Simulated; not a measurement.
Ca, response to strain

Base system: Ca in the fcc (Cu type) structure (space group Fm-3m, No. 225; a = 5.5685 Å; relaxed with 0.1 eV smearing). Axes: x, y, z lie along the cube axes.

Strains are applied to the cell and any free atomic positions relax; under biaxial strain the out-of-plane vector relaxes too.

All numbers come from r2SCAN, PAW, 500 eV (spin-orbit coupling left out).

Notes on the quantities. energy relative to the base: free energy F.

| case | space group | volume per atom | energy relative to the base |
|---|---|---|---|
| base | Fm-3m (No. 225) | 43.17 Å³ | 0 meV/atom |
| biaxial strain −3.55 %, plane normal [001], relaxed out of plane | I4/mmm (No. 139) | ___ | +7.2 meV/atom |
| biaxial strain −0.42 %, plane normal [001], relaxed out of plane | I4/mmm (No. 139) | 43.04 Å³ | +0.1 meV/atom |
| biaxial strain −2.06 %, plane normal [110], relaxed out of plane | Immm (No. 71) | 41.86 Å³ | +4.7 meV/atom |
| biaxial strain −1.68 %, plane normal [110], relaxed out of plane | Immm (No. 71) | 42.08 Å³ | +3.1 meV/atom |
| biaxial strain −2.03 %, plane normal [111], relaxed out of plane | R-3m (No. 166) | 41.66 Å³ | +5.3 meV/atom |
| isotropic strain −1.24 % | Fm-3m (No. 225) | 41.58 Å³ | ___ |
| isotropic strain +2.80 % | Fm-3m (No. 225) | 46.89 Å³ | ___ |
| uniaxial strain ε_xx = +4.10 % | I4/mmm (No. 139) | 44.94 Å³ | +5.1 meV/atom |
| uniaxial strain ε_zz = −1.75 % | I4/mmm (No. 139) | 42.41 Å³ | +0.9 meV/atom |

**Question.** Complete the table.

**Answer.** 
- biaxial strain −3.55 %, plane normal [001], relaxed out of plane, volume per atom: 41.89 Å³
- isotropic strain −1.24 %, energy relative to the base: +3.4 meV/atom
- isotropic strain +2.80 %, energy relative to the base: +16 meV/atom

Whether these cells are dynamically stable was not tested.
